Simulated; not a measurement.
Adsorption energy and surface dipole of H on monolayer 1H MoS2, one in a 3x3 cell, started at the site 'top S', worked from the runs' numbers; total energies count from the potentials' own zero.

Host crystal: monolayer 1H MoS2, with a band gap (PBE, scalar-relativistic without spin-orbit coupling).

Calculation: PBE (plane waves to 420 eV, PAW).

Slab: 28 atoms; k 2x2x1, smearing 0.01 eV, dipole-corrected; 1 atoms held, the rest relaxed; held to the part of the start's symmetry that mesh and held atoms allow; spin-polarised, ending with about 1.0 μB a cell, a value that depends on the mesh; orders that need a larger cell were not tried, no spin-orbit, no U, no dispersion correction. The slab shows no gap over 0.04 eV on its mesh. It is one chosen start, not shown to be the lowest state of the adsorbate.

| quantity | value |
|---|---|
| slab with the adsorbate | -60879.328 eV |
| clean slab, same cell and mesh | -60865.332 eV |
| reference, ½ H2(g) | -15.872 eV |
| area of the cell | 79.05 Å² |
| change of the step from the bottom to the top vacuum level | -0.406 eV |

Question: What is the adsorption energy against this reference?

Answer: E(slab + adsorbate) − E(slab) − E(reference) = 1.88 eV, so in this state the adsorbate is less stable than in the reference, at a coverage of 1.27 a nm².

Question: What dipole does adsorption add to the slab along the outward normal (Helmholtz relation, ε₀ = 0.005526 e/(V·Å))?

Answer: p = −ε₀·A·ΔV = 0.177 e·Å = 0.85 D; its positive end points to the vacuum, which lowers the vacuum level.
